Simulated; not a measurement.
Start of a relaxation of ZnGe(P,As)2 alloy cell Zn4AsGe4P7 (chalcopyrite start), prepared with a machine-learned potential:

```yaml
crystal:
  lattice:
    - [5.53476, 0.00000, 0.00000]
    - [0.00000, 5.53491, 0.00031]
    - [0.00000, 0.00061, 10.90425]
  atoms:
    - { symbol: Zn, position: [0.99150, 0.99121, 0.99521] }
    - { symbol: Zn, position: [0.49955, 0.49980, 0.50073] }
    - { symbol: Zn, position: [0.99150, 0.50879, 0.25479] }
    - { symbol: Zn, position: [0.49955, 0.00020, 0.74927] }
    - { symbol: Ge, position: [0.00065, 0.00082, 0.50069] }
    - { symbol: Ge, position: [0.50911, 0.50908, 0.99470] }
    - { symbol: Ge, position: [0.50911, 0.99092, 0.25530] }
    - { symbol: Ge, position: [0.00065, 0.49918, 0.74931] }
    - { symbol: P, position: [0.24738, 0.25000, 0.62500] }
    - { symbol: P, position: [0.74820, 0.75000, 0.12500] }
    - { symbol: P, position: [0.74973, 0.25324, 0.87190] }
    - { symbol: P, position: [0.25017, 0.75275, 0.37810] }
    - { symbol: As, position: [0.25038, 0.25000, 0.12500] }
    - { symbol: P, position: [0.75264, 0.75000, 0.62500] }
    - { symbol: P, position: [0.74973, 0.24676, 0.37810] }
    - { symbol: P, position: [0.25017, 0.74725, 0.87190] }
```

Method: PBE (plane waves to 420 eV, PAW). Spin–orbit coupling is left out. Its k-point mesh 4×4×2, Fermi–Dirac width 0.01 eV.

Held fixed: nothing of the cell; free forces relaxed under 0.03 eV/Å.

Q: What does it relax into, and how much energy is released?

A: The energy falls by 0.029 eV, and the end has space group P2, which the start had and the run cannot lower.

```yaml
crystal:
  lattice:
    - [5.52534, 0.00000, 0.00000]
    - [0.00000, 5.53545, -0.00592]
    - [0.00000, -0.01166, 10.90290]
  atoms:
    - { symbol: Zn, position: [0.99086, 0.99108, 0.99394] }
    - { symbol: Zn, position: [0.50169, 0.49854, 0.50148] }
    - { symbol: Zn, position: [0.99086, 0.50892, 0.25606] }
    - { symbol: Zn, position: [0.50169, 0.00146, 0.74852] }
    - { symbol: Ge, position: [0.00333, 0.00025, 0.50113] }
    - { symbol: Ge, position: [0.50318, 0.50443, 0.99757] }
    - { symbol: Ge, position: [0.50318, 0.99557, 0.25243] }
    - { symbol: Ge, position: [0.00333, 0.49975, 0.74887] }
    - { symbol: P, position: [0.24818, 0.25000, 0.62500] }
    - { symbol: P, position: [0.74701, 0.75000, 0.12500] }
    - { symbol: P, position: [0.75022, 0.25702, 0.87258] }
    - { symbol: P, position: [0.25243, 0.75215, 0.37761] }
    - { symbol: As, position: [0.24457, 0.25000, 0.12500] }
    - { symbol: P, position: [0.75683, 0.75000, 0.62500] }
    - { symbol: P, position: [0.75022, 0.24298, 0.37742] }
    - { symbol: P, position: [0.25243, 0.74785, 0.87239] }
```
